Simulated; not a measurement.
**KBr: response to strain**

Start from KBr in the rock salt structure (space group Fm-3m, No. 225).

```xyz
2
Lattice="0.0000 3.2745 3.2745 3.2745 0.0000 3.2745 3.2745 3.2745 0.0000" Properties=species:S:1:pos:R:3 pbc="T T T"
K      0.0000     0.0000     0.0000
Br     3.2745     3.2745     3.2745
```

Cartesian axes are those of the cell as printed.

Strains are applied to the cell and any free atomic positions relax; under biaxial strain the out-of-plane vector relaxes too.

Calculations: PBEsol (PAW, no spin-orbit coupling).

Notes on the quantities. energy relative to the base: free energy F; in-plane stress: mean in-plane stress (compression positive).

```csv
change,ratio −ε⊥/ε∥,energy relative to the base,electron mass,in-plane stress
base,–,0 meV/atom,0.37 mₑ (at Γ),–
"biaxial strain −2.50 %, plane normal [111], relaxed out of plane",1.08,+3.1 meV/atom,0.36 mₑ (at Γ),+0.6 GPa
"biaxial strain −2.08 %, plane normal [111], relaxed out of plane",1.09,+2.1 meV/atom,0.37 mₑ (at Γ),+0.5 GPa
"biaxial strain −1.67 %, plane normal [111], relaxed out of plane",1.10,+1.4 meV/atom,0.37 mₑ (at Γ),+0.4 GPa
"biaxial strain −1.25 %, plane normal [111], relaxed out of plane",1.11,+0.8 meV/atom,0.37 mₑ (at Γ),+0.3 GPa
"biaxial strain −0.83 %, plane normal [111], relaxed out of plane",1.13,+0.3 meV/atom,0.37 mₑ (at Γ),+0.2 GPa
"biaxial strain −0.42 %, plane normal [111], relaxed out of plane",–,+0.1 meV/atom,0.37 mₑ (at Γ),+0.1 GPa
"biaxial strain +0.83 %, plane normal [111], relaxed out of plane",___,+0.3 meV/atom,0.37 mₑ (at Γ),___
"biaxial strain +1.67 %, plane normal [111], relaxed out of plane",1.09,+1.2 meV/atom,0.37 mₑ (at Γ),-0.3 GPa
"biaxial strain +2.08 %, plane normal [111], relaxed out of plane",1.10,+1.9 meV/atom,0.37 mₑ (at Γ),-0.4 GPa
```

**Question.** Complete the table.

**Answer.** 
- biaxial strain +0.83 %, plane normal [111], relaxed out of plane, ratio −ε⊥/ε∥: 1.05
- biaxial strain +0.83 %, plane normal [111], relaxed out of plane, in-plane stress: -0.2 GPa

The levels and masses belong to the bands next to the band gap. Masses are band curvatures over ±0.01 Å⁻¹ around the edge. No phonon test of stability was made.
